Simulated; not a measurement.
H on the 1x1 (101) surface of tetragonal ZrO2 (a metastable polymorph) (cut with top plane O), one in a 2x1 cell: adsorption energies (eV for each) against ½ H2(g) (plane waves, PAW). Structures relaxed with PBE; the other functionals are single points on them, with slab and gas at the same level. No dispersion, zero-point or thermal terms. Rows are starts at which the adsorbate stayed; left out, since it moved away, changed or didn't bind there, or the run didn't converge: bridge O-O (span 4.1 Å); bridge O-Zr (span 2.0 Å); hollow O-O-O-Zr-Zr over O at depth 1.8 Å; hollow Zr; over O at depth 1.5 Å; top O #2; top Zr.

Slab: 37 atoms, 7.6 Å thick at the start under the adsorbate (thin: gaps and levels are the slab's own); k 3x3x1, smearing 0.01 eV, dipole-corrected; 16 atoms held, the rest relaxed; each run with such symmetry as its start has; spin-polarised, no spin-orbit, no U, no dispersion correction.

| site | PBE | RPBE | r2SCAN |
|---|---|---|---|
| top O | 0.94 | ? | 1.05 |
| over Zr at depth 1.0 Å | 2.14 | ? | 2.11 |

Q: Complete the blanks.

A: 
- top O, RPBE: 1.04
- over Zr at depth 1.0 Å, RPBE: 2.25

RPBE moves the energies by 0.11 eV on average against PBE and puts 'top O' lowest, as PBE does. r2SCAN raises the energy at 'top O' (0.94 to 1.05 eV) and slightly lowers the one over Zr (2.14 to 2.11 eV) against PBE, and puts 'top O' lowest, as PBE does.

The program is an electronic-structure code.
